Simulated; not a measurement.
(SrTiO3)4/(KTaO3)4 cubic perovskite (001) superlattice on SrTiO3 -3.0% (untilted, as the cell's symmetry holds it, where a distortion can lie lower; ending in P4mm with a mean c/a of 1.24, so no longer cubic)

A (001) superlattice of 4 unit cells of SrTiO3 and 4 of KTaO3 (both in the cubic perovskite type), in-plane lattice that of SrTiO3 strained by -3 %; the cell holds Sr4O24Ti4K4Ta4 (untilted, as the cell's symmetry holds it, where a distortion can lie lower; ending in P4mm with a mean c/a of 1.24, so no longer cubic).

All values below come from PBE (plane waves to 420 eV, PAW). Spin–orbit coupling is left out; the runs are not spin-polarised. Its k-point mesh 10×10×1, Fermi–Dirac width 0.05 eV.

- period: 38.00 Å
- in-plane lattice vector: 3.818 Å
- strain of bulk SrTiO3 held on this lattice, in plane and along the normal: -3.00 %, then +2.09 %
- strain of bulk KTaO3 held on this lattice, in plane and along the normal: -5.12 %, then +2.10 % (the bulk reference only: in the superlattice the KTaO3 layers are polar and supertetragonal, far longer along the normal than this and than the SrTiO3 layers, with each Ta close to one O along the normal and far from the next; PBE tends to overstate such stretching)
- band offsets: not given, since the middle of a layer isn't like its bulk (the averaged potential bends, or planes rumple or pair)

```xyz
40
Lattice="3.8184 0.0000 0.0000 0.0000 3.8184 0.0000 0.0000 0.0000 38.0050" Properties=species:S:1:pos:R:3 pbc="T T T"
Sr     0.0000     0.0000     0.7773
O      1.9092     1.9092     0.9186
Ti     1.9092     1.9092     2.7672
O      1.9092     0.0000     2.9651
O      0.0000     1.9092     2.9651
Sr     0.0000     0.0000     4.8618
O      1.9092     1.9092     5.0299
Ti     1.9092     1.9092     6.8851
O      1.9092     0.0000     7.0813
O      0.0000     1.9092     7.0813
Sr     0.0000     0.0000     8.9725
O      1.9092     1.9092     9.1368
Ti     1.9092     1.9092    10.9884
O      1.9092     0.0000    11.1935
O      0.0000     1.9092    11.1935
Sr     0.0000     0.0000    13.1226
O      1.9092     1.9092    13.2368
Ti     1.9092     1.9092    15.0520
O      1.9092     0.0000    15.3256
O      0.0000     1.9092    15.3256
K      0.0000     0.0000    17.3781
O      1.9092     1.9092    18.3594
Ta     1.9092     1.9092    20.1623
O      1.9092     0.0000    20.6801
O      0.0000     1.9092    20.6801
K      0.0000     0.0000    22.7502
O      1.9092     1.9092    23.7605
Ta     1.9092     1.9092    25.5638
O      1.9092     0.0000    26.0817
O      0.0000     1.9092    26.0817
K      0.0000     0.0000    28.1531
O      1.9092     1.9092    29.1634
Ta     1.9092     1.9092    30.9668
O      1.9092     0.0000    31.4849
O      0.0000     1.9092    31.4849
K      0.0000     0.0000    33.5570
O      1.9092     1.9092    34.5867
Ta     1.9092     1.9092    36.3961
O      1.9092     0.0000    36.8588
O      0.0000     1.9092    36.8588
```
